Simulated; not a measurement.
Zinc-blende AlN (metastable; the stable phase is wurtzite) under load, which lowers its symmetry to space group I-4m2, PBE with spin-orbit coupling, rigid bands. Condition of this run: biaxial stress in (001) of -9 GPa (compression positive) (the target of the relaxation). Band gap 2.90 eV, N_c = 6.27e18 cm⁻³ and N_v = 3.13e19 cm⁻³ at 300 K, conductivity masses along z (a = (0.00, 2.28, 2.08) Å; b = (2.28, 0.00, 2.08) Å; c = (2.28, 2.28, 0.00) Å) of 0.445 mₑ (electrons) and 0.631 mₑ (holes). Take k_BT = 0.02585 eV.

Find the intrinsic carrier density and the intrinsic Fermi level.

n_i = √(N_c N_v) exp(−E_g/2k_BT) = 1.40e19 × exp(−56.09) = 6.1e-6 cm⁻³. The level lies (k_BT/2) ln(N_v/N_c) = 21 meV from mid-gap (positive towards the conduction band). Each 0.1 eV added to the gap lowers n_i by a factor of 6.9.

What thermal injection velocity √(2k_BT/πm) limits a ballistic channel along the direction named?

8.07e6 cm/s for electrons and 6.77e6 cm/s for holes, a ratio of √(m_h/m_e) = 1.19, for dilute carriers.

A film of it is 2 nm thick, with its normal along the direction named. Estimate the confinement energies in an infinite well.

ħ²π²/(2m t²) = 0.376 eV·nm²/(m/mₑ × t²) gives 211 meV for electrons and 149 meV for holes, so the gap would widen to about 3.26 eV. Finite barriers and nonparabolic bands lower this, and with several valleys or bands the heaviest mass along the normal sets the lowest level, not this average.

Rigid bands with the computed gap, which PBE puts too low, so the true n_i would be far smaller; masses take one relaxation time for all states. Geometry: cell and atoms relaxed with PBEsol.
